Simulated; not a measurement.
Here is the system:

```
CELL_PARAMETERS angstrom
     -3.05243     3.05243     5.84977
      3.05243    -3.05243     5.84977
      3.05243     3.05243    -5.84977
ATOMIC_POSITIONS crystal
  Cd 0.00000 0.00000 0.00000
  Ga 0.75000 0.25000 0.50000
  Ga 0.50000 0.50000 0.00000
  Te 0.38644 0.42010 0.52606
  Te 0.57990 0.10596 0.96634
  Te 0.89404 0.86038 0.47394
  Te 0.13962 0.61356 0.03366
```

No spin polarisation.

The values are results of PBEsol, no SOC, not measurements. k-mesh 8×8×8 (Γ-centred); smearing 0.05 eV (Fermi–Dirac).

Question: Estimate the smallest direct gap.

Answer: 1.15 eV.

Question: Estimate the band gap.

Answer: 1.13 eV.

Question: What electron mass does the calculation give?

Answer: 0.23 mₑ along k, 0.35 mₑ across (at M).

With Te present, leaving out spin-orbit coupling can change the band edges. The cells carry an imposed strain or load. Effective masses come from finite differences of ±0.01 Å⁻¹. Along k means along the line from Γ to the band edge. Stability against distortions was not tested. The cell was made from CdGa$_{2}$Te$_{4}$ (space group I-4, No. 82) by this change: uniaxial strain ε_zz = −0.75 %.
